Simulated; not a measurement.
Consider Rb in the bcc (W type) structure (space group Im-3m, No. 229).

```
CELL_PARAMETERS angstrom
     -2.87423     2.87423     2.87423
      2.87423    -2.87423     2.87423
      2.87423     2.87423    -2.87423
ATOMIC_POSITIONS crystal
  Rb 0.00000 0.00000 0.00000
```

Method: r2SCAN (plane waves to 500 eV, PAW, scalar-relativistic without spin-orbit coupling).

One change was made to it, and the cell was relaxed. The mixing energy is against relaxed bcc Rb and a hypothetical bcc hydrogen, not H₂ molecules. Space groups in the options are those before relaxation. Results:

```json
[
 {"quantity": "gap character (in this cell's own zone, which can be folded)", "base": "–", "after": "indirect, Y₂ → D"},
 {"quantity": "volume per atom", "base": "94.98 Å³", "after": "22.12 Å³"},
 {"quantity": "mixing energy (to 0.01 eV only: unlike meshes or grids)", "base": "–", "after": "-1.10 eV/atom"},
 {"quantity": "electron mass (principal values)", "base": "–", "after": "0.45, 0.61, 1.1 mₑ"}
]
```

Problem. Which of these changes matches the shifts?
A) x(H) = 0.75, 4 atoms, P2/m
B) x(H) = 0.75, 4 atoms, P4/mmm
C) x(H) = 0.5, 4 atoms, P2_1/m
D) x(H) = 0.333, 3 atoms, I4/mmm

Solution. A, x(H) = 0.75, 4 atoms, P2/m. In this run two of the three H atoms pair up as an H₂ molecule (0.75 Å), and the cell relaxes to Pmmm. For comparison, the mixing energy in the other runs: x(H) = 0.333, 3 atoms, I4/mmm gives -0.50 eV/atom; x(H) = 0.5, 4 atoms, P2_1/m gives -0.91 eV/atom; x(H) = 0.75, 4 atoms, P4/mmm gives +0.13 eV/atom.

Each x is one hypothetical ordered arrangement in a small cell, not a random alloy. Effective masses come from finite differences of ±0.01 Å⁻¹. No symmetry-breaking start was tried, so stability is untested. All runs were without spin polarisation, which may matter for Rb2H (odd electron count) and for the P4/mmm cell, whose H atoms stay 2.83 Å apart. The k-point labels are those of a monoclinic cell, as before relaxation.

The program is a quantum-chemistry and plane-wave code.
